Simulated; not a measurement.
The reference is SnTe in the rock salt structure (space group Fm-3m, No. 225).

```xyz
2
Lattice="0.0000 3.2046 3.2046 3.2046 0.0000 3.2046 3.2046 3.2046 0.0000" Properties=species:S:1:pos:R:3 pbc="T T T"
Sn     0.0000     0.0000     0.0000
Te     3.2046     3.2046     3.2046
```

Cartesian axes are those of the cell as printed.

Method: plane-wave PAW DFT at the PBE level (unnamed code 420 eV), no spin-orbit coupling.

Base values:

```
Quantity   Result
--------  -------
Band gap  0.05 eV
Pressure  0.0 GPa
```

One thing is altered: biaxial strain −2.50 %, plane normal [111], relaxed out of plane (Cartesian); in-plane vectors clamped, the third vector and the atoms free.

### Question
What does the calculation give for the band gap, pressure and energy relative to the base after the change?

### Answer
The band gap goes from 0.05 eV to zero; the pressure (mean of the normal stresses, compression positive) goes from zero to 1.1 GPa; the energy increases by 8.5 meV/atom.

With Te present, leaving out spin-orbit coupling can change the band edges. Stability against distortions was not tested. All final runs are without spin polarisation. The zero or small gap of SnTe can change with the level of theory.
